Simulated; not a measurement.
The parent structure is NaCl in the rock salt structure (space group Fm-3m, No. 225; a = 5.696 Å). Axes: x, y, z lie along the cube axes.

Method: PBE/PAW, without spin-orbit coupling, earlier PAW set.

Free-standing slabs (2 atom(s) a layer) normal to the z axis with 15 Å of vacuum; in-plane cell held at bulk.

One change was made to it. Results:

```tsv
quantity	base	after
band gap	5.00 eV	4.96 eV
gap character	–	direct at Γ
shortest interatomic distance	2.848 Å	2.788 Å
```

**Question.** What was done to the base?
A. 1 layer
B. 3 layers
C. 2 layers

**Answer.** B, 3 layers. For comparison, the shortest interatomic distance in the other runs: 2 layers gives 2.803 Å; 1 layer gives 2.848 Å.

Stability against distortions was not tested. k-point labels follow each cell's own Brillouin zone.
